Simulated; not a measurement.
The band gap in a series of structures.

Cell A: ZrPbO3 (Pbam), 40 atoms in the cell, k-point mesh 6×4×3 on the run's own vectors.
```
PbZrO3
1.0
   -5.91721     0.00000     0.00000
    0.00000     0.00000    -8.21915
    0.00000   -11.82821     0.00000
Pb Zr O
8 8 24
Direct
  0.29780   0.00000   0.86975
  0.70220   0.00000   0.13025
  0.79780   0.00000   0.63025
  0.20220   0.00000   0.36975
  0.30680   0.50000   0.87568
  0.69320   0.50000   0.12432
  0.80680   0.50000   0.62432
  0.19320   0.50000   0.37568
  0.76058   0.74967   0.87616
  0.23942   0.74967   0.12384
  0.26058   0.25033   0.62384
  0.73942   0.25033   0.37616
  0.23942   0.25033   0.12384
  0.76058   0.25033   0.87616
  0.73942   0.74967   0.37616
  0.26058   0.74967   0.62384
  0.69945   0.00000   0.90287
  0.30055   0.00000   0.09713
  0.19945   0.00000   0.59713
  0.80055   0.00000   0.40287
  0.72349   0.50000   0.84462
  0.27651   0.50000   0.15538
  0.22349   0.50000   0.65538
  0.77651   0.50000   0.34462
  0.96724   0.77946   0.73825
  0.03276   0.77946   0.26175
  0.46724   0.22054   0.76175
  0.53276   0.22054   0.23825
  0.03276   0.22054   0.26175
  0.96724   0.22054   0.73825
  0.53276   0.77946   0.23825
  0.46724   0.77946   0.76175
  0.50000   0.70391   0.00000
  0.00000   0.29609   0.50000
  0.50000   0.29609   0.00000
  0.00000   0.70391   0.50000
  0.00000   0.73105   0.00000
  0.50000   0.26895   0.50000
  0.00000   0.26895   0.00000
  0.50000   0.73105   0.50000
```

Cell B: ZrPbO3 (R3c), 10 atoms in the cell; this is a structure built by hand that this text hasn't matched to a measured one, k-point mesh 8×8×8 on the run's own vectors.
```
PbZrO3
1.0
   -2.94178     5.09532     0.00000
   -5.88357     0.00000     0.00000
   -2.94178     1.69844     4.85985
Pb Zr O
2 2 6
Direct
  0.28924   0.28924   0.13229
  0.78924   0.78924   0.63229
  0.01536   0.01536   0.95391
  0.51536   0.51536   0.45391
  0.29261   0.22092   0.75431
  0.22092   0.73216   0.75431
  0.73216   0.29261   0.75431
  0.23216   0.72092   0.25431
  0.72092   0.79261   0.25431
  0.79261   0.23216   0.25431
```

All numbers come from an electronic-structure code, plane waves with PAW, the program's default PAW set, cutoff 500 eV. The structures are at rest with r2SCAN. Neutral cells; Fermi-Dirac smearing of at most 0.05 eV in the solids, energies taken to zero width. Larger cells are relaxed on a coarser mesh till forces fall under 0.03 eV/Å, which some starts already meet. The structures are the rest points that the relaxations reached, not proven lowest. The runs are scalar-relativistic, without spin-orbit coupling. A dispersion term ran beside these levels; it doesn't touch the electrons. Gaps are highest filled to lowest empty Kohn-Sham level on the run's k-point mesh, states of defects and surfaces included; edges off the mesh make the true gap smaller, and under 0.08 eV counts as none; a gap is called direct where the least direct separation is within 0.02 eV of it.

### Question
What does r2SCAN give for the band gap of each cell (eV)?

### Answer
| cell | r2SCAN |
|---|---|
| A | 3.27 (direct) |
| B | 3.53 (direct) |

With r2SCAN the value of B exceeds that of A by 0.26 eV.
